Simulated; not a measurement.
Consider a (110) superlattice of 7 layers of Ge and 7 of AlAs (both in the zinc blende type), in-plane lattice that of GaAs; the cell holds Ge14Al7As7; the substrate's cell, relaxed on its own mesh, departs from cubic by 0.1 %. Offsets are the edge of AlAs less that of Ge.

Values marked by level come from PBE (plane waves to 420 eV, PAW); HSE06 with spin-orbit coupling (plane waves to 420 eV, PAW). Geometries and values that name no level are of the first. Values not marked SOC have no spin–orbit coupling; PBE gaps are too small against experiment. Its k-point mesh 8×6×1, Fermi–Dirac width 0.01 eV. HSE06 ran on meshes of its own (4×3×4, 4×3×1); its edges and gaps are taken over the mesh and over extra points off it, mostly where PBE has its edges.

Q: Predict its period, gap and band alignment.

A: 
| Quantity | Result |
|---|---|
| period | 28.48 Å |
| in-plane lattice vector | 4.064 Å |
| strain of bulk Ge held on this lattice, in plane and along the normal | -0.24 and -0.34 %, then +0.22 % |
| strain of bulk AlAs held on this lattice, in plane and along the normal | +0.33 and +0.23 %, then -0.15 % |
| PBE gap of the superlattice over the mesh and listed points off it | 0.20 eV |
| HSE06+SOC gap of the superlattice over the mesh and listed points off it | 0.82 eV |
| valence offset (HSE06+SOC) | -1.18 eV |
| conduction offset (HSE06+SOC) | +0.62 eV |
| alignment (HSE06+SOC) | type I (straddling) |
